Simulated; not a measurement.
```yaml
crystal:
  lattice:
    - [3.97639, 0.00000, 0.00000]
    - [0.00000, 3.97639, 0.00000]
    - [0.00000, 0.00000, 3.97639]
  atoms:
    - { symbol: K, position: [0.00000, 0.00000, 0.00000] }
    - { symbol: Mg, position: [0.50000, 0.50000, 0.50000] }
    - { symbol: H, position: [0.50000, 0.00000, 0.50000] }
    - { symbol: H, position: [0.00000, 0.50000, 0.50000] }
    - { symbol: H, position: [0.50000, 0.50000, 0.00000] }
```

Levels: band masses from PBEsol, rigid bands; dielectric response from LDA.

Problem. Estimate the Fröhlich constants and the polar-limited mobilities at 300 K.

Solution. electrons: mass 0.36 mₑ, α = 0.98, about 1500 cm²/(V·s) by the iterated Boltzmann equation for weak coupling; holes: mass 0.68 mₑ, α = 1.34, intermediate coupling to a stiff mode, where neither simple mobility formula holds (ε∞ 3.8, static ε 8.9, LO 117 meV).

Model: isotropic Fröhlich coupling of one parabolic band to one effective longitudinal optical (LO) phonon, from the dielectric constants and phonon modes at the zone centre, chosen so that α equals the sum over the polar modes. Acoustic, nonpolar, intervalley and impurity scattering are left out, and they lower the mobility further; with several valleys or bands the averaged mass is a rough stand-in. Semilocal functionals tend to overestimate ε∞, which makes α low and the mobility high.

Formula and space group known from diffraction (Crystallography Open Database), not checked to be the room-temperature form: KMgH3 (Pm-3m).
